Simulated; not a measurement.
The parent structure is TiSi$_{2}$ (space group Fddd, No. 70).

```
TiSi2
1.0
    0.00000     4.09012     4.24970
    2.38007     0.00000     4.24970
    2.38007     4.09012     0.00000
Si Ti
4 2
Direct
  0.66373   0.33627   0.66373
  0.33627   0.66373   0.33627
  0.58627   0.91373   0.58627
  0.91373   0.58627   0.91373
  0.00000   0.00000   0.00000
  0.25000   0.25000   0.25000
```

Method: DFT with PBEsol, PAW potentials and a 420 eV plane-wave cutoff, scalar-relativistic without spin-orbit coupling, earlier PAW set.

One change was made to it. Results:

| quantity | base | after |
|---|---|---|
| shortest interatomic distance | 4.755 bohr | 2.854 bohr |
| density | 4.18 g/cm³ | 4.71 g/cm³ |
| band gap | zero | zero |

**Question.** Which of these changes matches the shifts?
A. Ti → Ca
B. Si → Ru
C. Si → C

**Answer.** C, Si → C. For comparison, the shortest interatomic distance in the other runs: Si → Ru gives 4.798 bohr; Ti → Ca gives 4.389 bohr.

Stability against distortions was not tested. As relaxed here, TiC2, TiRu2 and CaSi2 are hypothetical phases, not in the database extracts checked. All final runs are without spin polarisation. TiC2 changed shape or symmetry markedly on relaxing and may have left the parent's structure type.
